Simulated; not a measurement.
Adsorption energy and surface dipole of H on monolayer 1H WS2, one in a 3x3 cell, started at the site 'top S', worked from the runs' numbers; total energies count from the potentials' own zero.

Host crystal: monolayer 1H WS2, with a band gap (PBE, scalar-relativistic without spin-orbit coupling).

All values below come from PBE (plane waves to 420 eV, PAW).

Slab: 28 atoms; k 2x2x1, smearing 0.01 eV, dipole-corrected; 1 atoms held, the rest relaxed; held to the part of the start's symmetry that mesh and held atoms allow; spin-polarised, ending with about 0.5 μB a cell, a value that depends on the mesh; orders that need a larger cell were not tried, no spin-orbit, no U, no dispersion correction. The slab shows no gap over 0.04 eV on its mesh. At the end it is bonded to S. In PBE it is, or lies within 0.03 eV of, the lowest of the starts that converged.

```
quantity                                                             value
----------------------------------------------------------  --------------
slab with the adsorbate                                     -109736.622 eV
clean slab, same cell and mesh                              -109722.909 eV
reference, ½ H2(g)                                              -15.872 eV
area of the cell                                                  79.19 Å²
change of the step from the bottom to the top vacuum level       -0.300 eV
```

What is the adsorption energy against this reference?

E(slab + adsorbate) − E(slab) − E(reference) = 2.16 eV, so in this state the adsorbate is less stable than in the reference, at a coverage of 1.26 a nm².

What dipole does adsorption add to the slab along the outward normal (Helmholtz relation, ε₀ = 0.005526 e/(V·Å))?

p = −ε₀·A·ΔV = 0.131 e·Å = 0.63 D; its positive end points to the vacuum, which lowers the vacuum level.
